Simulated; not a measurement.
A structure of AgInSe2 (chalcopyrite start, 16-atom cell) (held in this type by symmetry, stable or not) off equilibrium:

```xyz
16
Lattice="6.2000 0.0000 0.0000 0.0000 6.2000 0.0000 0.0000 0.0000 12.0700" Properties=species:S:1:pos:R:3 pbc="T T T"
Ag     0.0000     0.0000     0.0000
Ag     3.1000     3.1000     6.0350
Ag     0.0000     3.1000     3.0175
Ag     3.1000     0.0000     9.0525
In     0.0000     0.0000     6.0350
In     3.1000     3.1000     0.0000
In     3.1000     0.0000     3.0175
In     0.0000     3.1000     9.0525
Se     1.6120     1.5500     7.5438
Se     4.7120     4.6500     1.5088
Se     4.6500     1.4880    10.5613
Se     1.5500     4.5880     4.5263
Se     1.4880     1.5500     1.5088
Se     4.5880     4.6500     7.5438
Se     4.6500     1.6120     4.5263
Se     1.5500     4.7120    10.5613
```

All values below come from PBE (plane waves to 420 eV, PAW). Spin–orbit coupling is left out. Its k-point mesh 4×4×2, Fermi–Dirac width 0.01 eV.

Problem. What forces act on the atoms (eV/Å, in the order given), and what is the pressure?

Solution. 
```
atom      Fx      Fy     Fz
----  ------  ------  -----
Ag1    0.000   0.000  0.000
Ag2    0.000   0.000  0.000
Ag3    0.000   0.000  0.000
Ag4    0.000   0.000  0.000
In5    0.000   0.000  0.000
In6    0.000   0.000  0.000
In7    0.000   0.000  0.000
In8    0.000   0.000  0.000
Se9   -0.562   0.000  0.000
Se10  -0.562   0.000  0.000
Se11   0.000   0.562  0.000
Se12   0.000   0.562  0.000
Se13   0.562   0.000  0.000
Se14   0.562   0.000  0.000
Se15   0.000  -0.562  0.000
Se16   0.000  -0.562  0.000
```

Pressure: -0.36 GPa.
